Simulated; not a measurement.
Starting structure for the (100) surface of germanium, from a spin-polarised start, 2 pairs of surface atoms bonded, no caps (bottom of the slab: built like the top, H on every dangling bond, free).

```xyz
40
Lattice="8.1459 0.0000 0.0000 0.0000 8.1459 0.0000 0.0000 0.0000 29.5000" Properties=species:S:1:pos:R:3 pbc="T T T"
Ge     0.0000     7.3574     9.5945
Ge     0.0000     4.8614     9.5945
Ge     4.0729     7.3574     9.5945
Ge     4.0729     4.8614     9.5945
Ge     2.0365     4.0729    11.0345
Ge     2.0365     0.0000    11.0345
Ge     6.1094     4.0729    11.0345
Ge     6.1094     0.0000    11.0345
Ge     2.0365     2.0365    12.4745
Ge     2.0365     6.1094    12.4745
Ge     6.1094     2.0365    12.4745
Ge     6.1094     6.1094    12.4745
Ge     4.0729     6.1094    13.9145
Ge     4.0729     2.0365    13.9145
Ge     0.0000     6.1094    13.9145
Ge     0.0000     2.0365    13.9145
Ge     4.0729     4.0729    15.3545
Ge     4.0729     0.0000    15.3545
Ge     0.0000     4.0729    15.3545
Ge     0.0000     0.0000    15.3545
Ge     6.1094     0.0000    16.7945
Ge     6.1094     4.0729    16.7945
Ge     2.0365     0.0000    16.7945
Ge     2.0365     4.0729    16.7945
Ge     6.1094     6.1094    18.2345
Ge     6.1094     2.0365    18.2345
Ge     2.0365     6.1094    18.2345
Ge     2.0365     2.0365    18.2345
Ge     0.0000     2.0365    19.6745
Ge     0.0000     6.1094    19.6745
Ge     4.0729     2.0365    19.6745
Ge     4.0729     6.1094    19.6745
Ge     0.7885     0.0000    21.4145
Ge     0.7885     4.0729    21.4145
Ge     3.2845     0.0000    20.8145
Ge     3.2845     4.0729    20.8145
H      0.0000     7.7910     8.0855
H      0.0000     4.4278     8.0855
H      4.0729     7.7910     8.0855
H      4.0729     4.4278     8.0855
```

These are PBE (plane waves to 420 eV, PAW) values and carry that method's errors.

Slab: 40 atoms, 13.3 Å thick at the start with caps and adatoms (thin: gaps and levels are the slab's own); k 4x4x1, smearing 0.025 eV, dipole-corrected; 4 atoms held, the rest relaxed; start symmetry kept, larger cells not searched; spin-polarised from one start with parallel moments (other orders not tried), no spin-orbit, no U. Held atoms (counted from 1): 17, 18, 19, 20.

Q: Which atoms move most when this structure relaxes, how far, and what energy is gained?

A: the energy falls by 1.74 eV. The run ends with a moment of 0.0 μB a cell. Both top dimers tilt the same way, as the kept symmetry demands. This isn't the ground state of the surface: dimers with alternating tilts, which would fit this cell, are known to lie lower. Moves over a fifth of the largest (Å, atoms counted from 1):

| atom | Δx | Δy | Δz |
|---|---|---|---|
| Ge35 | -0.45 | 0.00 | -0.31 |
| Ge36 | -0.45 | 0.00 | -0.31 |
| Ge33 | -0.33 | -0.01 | -0.08 |
| Ge34 | -0.33 | 0.01 | -0.08 |
| H37 | 0.02 | 0.11 | 0.21 |
| H38 | 0.02 | -0.11 | 0.21 |
| H39 | -0.02 | 0.11 | 0.22 |
| H40 | -0.02 | -0.11 | 0.22 |
| Ge29 | 0.09 | 0.00 | 0.15 |
| Ge1 | 0.01 | 0.02 | 0.16 |
| Ge2 | 0.01 | -0.02 | 0.16 |
| Ge3 | -0.01 | 0.02 | 0.17 |
| Ge4 | -0.01 | -0.02 | 0.17 |
| Ge27 | -0.09 | 0.00 | -0.12 |
| Ge30 | 0.09 | 0.00 | 0.12 |
| Ge10 | 0.00 | 0.00 | 0.14 |
| Ge26 | 0.05 | 0.00 | 0.13 |
| Ge11 | 0.00 | 0.00 | -0.13 |
| Ge5 | 0.00 | 0.12 | 0.00 |
| Ge6 | 0.00 | -0.12 | 0.00 |
| Ge7 | 0.00 | 0.11 | -0.02 |
| Ge8 | 0.00 | -0.11 | -0.02 |
| Ge28 | -0.09 | 0.00 | -0.07 |

Path of the relaxation:

```tsv
step	E − E_final (eV)	largest force component (eV/Å)
1	1.739	1.014
2	0.372	0.571
3	0.100	0.295
4	0.019	0.178
5	0.002	0.033
6	0.000	0.019
```
